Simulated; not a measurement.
The reference is GaS in the beta-GaS type structure (space group P6_3/mmc, No. 194; a = 3.5906 Å, c = 15.4487 Å; layered, stacked along the Cartesian z axis). Axes: x lies along a and z along c of the hexagonal cell.

Structures relaxed with PBE-D3(BJ), PAW, 420 eV (no spin-orbit coupling).

Base:

Simulated powder pattern, Co Kα, λ = 1.79026 Å (kinematic, ideal powder, no thermal factors, no anomalous dispersion; the 8 strongest lines at most, above 2 %, up to 2θ = 90°):

```csv
2θ (°),I/Imax (%),hkl
13.31,83,(002)
26.80,70,(004)
33.46,100,(100)
34.15,97,(101)
39.30,46,(103)
48.21,64,(105)
59.65,99,(107)
59.81,73,(110)
```

After one change:

Simulated powder pattern, Co Kα, λ = 1.79026 Å (kinematic, ideal powder, no thermal factors, no anomalous dispersion; the 8 strongest lines at most, above 2 %, up to 2θ = 90°):

```json
[
 {"2θ (°)": "13.52", "I/Imax (%)": "100"},
 {"2θ (°)": "27.24", "I/Imax (%)": "95"},
 {"2θ (°)": "33.55", "I/Imax (%)": "39"},
 {"2θ (°)": "33.63", "I/Imax (%)": "53"},
 {"2θ (°)": "33.73", "I/Imax (%)": "45"},
 {"2θ (°)": "59.98", "I/Imax (%)": "32"},
 {"2θ (°)": "60.17", "I/Imax (%)": "33"},
 {"2θ (°)": "60.32", "I/Imax (%)": "33"}
]
```

Question: What was done to the base?
(A) isotropic strain +0.74 %
(B) strain tensor (xx, yy, zz, yz, xz, xy) = (−0.75, −0.18, −1.49, +2.36, −0.89, +0.14) %
(C) biaxial strain −1.14 %, plane normal [001], relaxed out of plane
(D) biaxial strain −1.46 %, plane normal [001], relaxed out of plane

Answer: B, strain tensor (xx, yy, zz, yz, xz, xy) = (−0.75, −0.18, −1.49, +2.36, −0.89, +0.14) %. Its volume per atom is 21.03 Å³ against 21.56 Å³, and its space group is P-1 (No. 2).

Stability against distortions was not tested.
